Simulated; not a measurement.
Start from EuO in the rock salt structure (space group Fm-3m, No. 225; a = 5.047 Å; ferromagnetic). Axes: x, y, z lie along the cube axes.

Method: Kohn–Sham DFT with the r2SCAN functional, run with PAW and 500 eV plane waves, spin-orbit coupling left out.

Free-standing slabs (2 atom(s) a layer) normal to the z axis with 15 Å of vacuum; in-plane cell held at bulk.

One change was made to it. Results:

| quantity | base | after |
|---|---|---|
| excess energy per area of both faces (slab less bulk energy over the cell's area: twice a surface energy) (uncertain by up to 0.1 J/m²) | – | 1.3 J/m² |
| shortest interatomic distance | 2.523 Å | 2.386 Å |

Q: Which change produced these results?
(A) 2 layers
(B) 3 layers
(C) 4 layers

A: C, 4 layers. For comparison, the shortest interatomic distance in the other runs: 2 layers gives 2.342 Å; 3 layers gives 2.402 Å.

Other magnetic orders, which the real material may have, were not ruled out. The state of the 4f shell was not checked for lower solutions. Slab and bulk use different k-meshes, which limits the precision of the excess energy. Stability against distortions was not tested. No Hubbard U is applied, and correlation can decide whether such a compound is a metal.
